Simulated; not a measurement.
This concerns the formation energy of La4C23 (Pm-3n) from the elements. Reaction: 4 La (P6₃/mmc) + 23 C (graphite) → La4C23 (Pm-3n). A negative value means that the right-hand side lies lower. The value is per atom of the solid.

La4C23 (Pm-3n), 54 atoms in the cell; this is a structure built by hand that this text hasn't matched to a measured one, k-point mesh 5×5×5 on the run's own vectors.
```yaml
crystal:
  lattice:
    - [7.56347, 0.00000, 0.00000]
    - [0.00000, 7.56347, 0.00000]
    - [0.00000, 0.00000, 7.56347]
  atoms:
    - { symbol: C, position: [0.25000, 0.00000, 0.50000] }
    - { symbol: C, position: [0.75000, 0.00000, 0.50000] }
    - { symbol: C, position: [0.50000, 0.25000, 0.00000] }
    - { symbol: C, position: [0.50000, 0.75000, 0.00000] }
    - { symbol: C, position: [0.00000, 0.50000, 0.25000] }
    - { symbol: C, position: [0.00000, 0.50000, 0.75000] }
    - { symbol: C, position: [0.18935, 0.18935, 0.18935] }
    - { symbol: C, position: [0.81065, 0.81065, 0.18935] }
    - { symbol: C, position: [0.81065, 0.18935, 0.81065] }
    - { symbol: C, position: [0.18935, 0.81065, 0.81065] }
    - { symbol: C, position: [0.68935, 0.68935, 0.31065] }
    - { symbol: C, position: [0.31065, 0.31065, 0.31065] }
    - { symbol: C, position: [0.68935, 0.31065, 0.68935] }
    - { symbol: C, position: [0.31065, 0.68935, 0.68935] }
    - { symbol: C, position: [0.81065, 0.81065, 0.81065] }
    - { symbol: C, position: [0.18935, 0.18935, 0.81065] }
    - { symbol: C, position: [0.18935, 0.81065, 0.18935] }
    - { symbol: C, position: [0.81065, 0.18935, 0.18935] }
    - { symbol: C, position: [0.31065, 0.31065, 0.68935] }
    - { symbol: C, position: [0.68935, 0.68935, 0.68935] }
    - { symbol: C, position: [0.31065, 0.68935, 0.31065] }
    - { symbol: C, position: [0.68935, 0.31065, 0.31065] }
    - { symbol: C, position: [0.00000, 0.29756, 0.17563] }
    - { symbol: C, position: [0.00000, 0.70244, 0.17563] }
    - { symbol: C, position: [0.00000, 0.29756, 0.82437] }
    - { symbol: C, position: [0.00000, 0.70244, 0.82437] }
    - { symbol: C, position: [0.17563, 0.00000, 0.29756] }
    - { symbol: C, position: [0.17563, 0.00000, 0.70244] }
    - { symbol: C, position: [0.82437, 0.00000, 0.29756] }
    - { symbol: C, position: [0.82437, 0.00000, 0.70244] }
    - { symbol: C, position: [0.29756, 0.17563, 0.00000] }
    - { symbol: C, position: [0.70244, 0.17563, 0.00000] }
    - { symbol: C, position: [0.29756, 0.82437, 0.00000] }
    - { symbol: C, position: [0.70244, 0.82437, 0.00000] }
    - { symbol: C, position: [0.79756, 0.50000, 0.32437] }
    - { symbol: C, position: [0.20244, 0.50000, 0.32437] }
    - { symbol: C, position: [0.79756, 0.50000, 0.67563] }
    - { symbol: C, position: [0.20244, 0.50000, 0.67563] }
    - { symbol: C, position: [0.50000, 0.67563, 0.20244] }
    - { symbol: C, position: [0.50000, 0.67563, 0.79756] }
    - { symbol: C, position: [0.50000, 0.32437, 0.20244] }
    - { symbol: C, position: [0.50000, 0.32437, 0.79756] }
    - { symbol: C, position: [0.67563, 0.79756, 0.50000] }
    - { symbol: C, position: [0.67563, 0.20244, 0.50000] }
    - { symbol: C, position: [0.32437, 0.79756, 0.50000] }
    - { symbol: C, position: [0.32437, 0.20244, 0.50000] }
    - { symbol: La, position: [0.00000, 0.00000, 0.00000] }
    - { symbol: La, position: [0.50000, 0.50000, 0.50000] }
    - { symbol: La, position: [0.25000, 0.50000, 0.00000] }
    - { symbol: La, position: [0.75000, 0.50000, 0.00000] }
    - { symbol: La, position: [0.00000, 0.25000, 0.50000] }
    - { symbol: La, position: [0.00000, 0.75000, 0.50000] }
    - { symbol: La, position: [0.50000, 0.00000, 0.25000] }
    - { symbol: La, position: [0.50000, 0.00000, 0.75000] }
```

La (P6₃/mmc), 4 atoms in the cell, k-point mesh 18×18×6 on the run's own vectors. Conventional cell: a = 3.6729 Å, b = 3.6729 Å, c = 11.7966 Å, α = 90.00°, β = 90.00°, γ = 120.00°.

C (graphite, P6₃/mmc), 4 atoms in the cell, k-point mesh 18×18×6 on the run's own vectors. Conventional cell: a = 2.465 Å, b = 2.465 Å, c = 6.742 Å, α = 90.00°, β = 90.00°, γ = 120.00°.

Plane-wave PAW calculations with the program, its default PAW set, cutoff 420 eV, 500 eV for r2SCAN. The structures are at rest with PBE+D3(BJ); other levels are single points on them. HSE06 runs on coarser k-point meshes, mended by the PBE difference between the two meshes. Some cells are metallic or hold partly filled levels, where a hybrid on a coarse mesh is less sure. Neutral cells; Fermi-Dirac smearing of at most 0.10 eV in the solids, energies taken to zero width. The lattices are those relaxed with PBE+D3(BJ), so at other levels the solids can be strained, which adds to the spread. Larger cells are relaxed from a start prepared with the learned potential CHGNet, on a coarser mesh till forces fall under 0.03 eV/Å, which some starts already meet. A dispersion term (D3(BJ), or D4 for r2SCAN) was computed beside these levels and is taken off wherever the name lacks it. Nuclei at rest; no vibrational terms. No structure search was made; lower ones may exist. Spin-orbit coupling is left out.

Estimate the value that PBE+D3(BJ) returns for this input.

0.83 eV/atom, for 4 La (P6₃/mmc) + 23 C (graphite) → La4C23 (Pm-3n).

List the value at the remaining levels and say how far they part.


| Functional | value (eV/atom) | less PBE+D3(BJ) |
|---|---|---|
| PBE | 0.90 | 0.07 |
| r2SCAN | 0.90 | 0.07 |
| HSE06 | 0.90 | 0.07 |

The levels shown span 0.07 eV/atom, from PBE+D3(BJ) (0.83) to PBE (0.90).
